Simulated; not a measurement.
## The (320) surface of diamond in its 1x1 cell, relaxed from an ideal cut (the real face may reconstruct), outermost plane spacing 0.25 Å in the ideal cut, from a spin-polarised start

All values below come from PBE (plane waves to 420 eV, PAW).

Slab: 47 atoms, 11.4 Å thick at the start; k 7x4x1, smearing 0.025 eV, dipole-corrected; all atoms relaxed; start symmetry kept, larger cells not searched; spin-polarised from one start with parallel moments (other orders not tried), no spin-orbit, no U. The starting moment vanished.

| Item | Result |
|---|---|
| surface energy (mean of both faces) | 5.58 J/m^2 |
| surface energy before relaxation | 7.31 J/m² |
| ionisation potential (bulk valence edge below the top vacuum level) | 6.20 eV |
| electron affinity (the ionisation potential less the bulk band gap) | 2.08 eV |
| gap of the slab on its k-mesh | 1.01 eV |
| highest filled level below the top vacuum level | 5.77 eV |
| energy released by relaxation | 4.98 eV |
| magnetic moment of the cell | 0.00 μB |
| cost | about 70 core-minutes (a rough figure) |
